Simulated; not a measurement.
The reference is GaN in the zinc blende structure (space group F-43m, No. 216; a = 4.4981 Å). Axes: x, y, z lie along the cube axes.

Method: PBEsol, no spin-orbit coupling.

Before the change:

Volume per atom: 11.38 Å³
Valley order: Γ 1.70 eV
Valence-band top at Γ: 0.00, 0.00, 0.00 eV

Now apply this change: compressive biaxial strain of 2.50 % in the plane normal to [001], as in epitaxy on a mismatched substrate; the out-of-plane cell vector and the atoms relax.

What happens to the volume per atom?

The volume per atom drops by 0.28 Å³ (11.38 Å³ → 11.10 Å³).

Predict the new valley order.

The valley order (the lowest conduction-band minima on the path, energy above the VBM, named in the base's zone) becomes Γ 1.76 eV; X along [010] 3.04 eV (base: Γ 1.70 eV).

What does the calculation give for the in-plane stress after the change?

The mean in-plane stress (compression positive) comes out as +7.1 GPa.

Predict the new valence-band top at Γ.

The valence-band top at Γ (three highest levels, from the VBM) goes from 0.00, 0.00, 0.00 eV to 0.00, 0.00, -0.27 eV.

The levels and masses belong to the bands next to the band gap. No phonon test of stability was made. This is not the structure that GaN has at room temperature and ambient pressure.
